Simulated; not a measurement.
MgO (rock salt), cut as (110) film, 2 layers, bare; geometry relaxed with PBE. The relaxation kept the symmetry of its start, so a lower minimum of less symmetry isn't excluded. The in-plane lattice is held at the bulk value. The smallest surface cell admits no reconstruction. With PBE the gap on the k-mesh of the run is 2.15 eV. k-points: Γ-centred 6×9×1 mesh; occupations: Fermi-Dirac, 0.020 eV; spin polarisation not allowed. Scalar-relativistic, no spin-orbit coupling.

What gap does HSE06 give on the same geometry and mesh?

3.58 eV, wider by 1.43 eV.
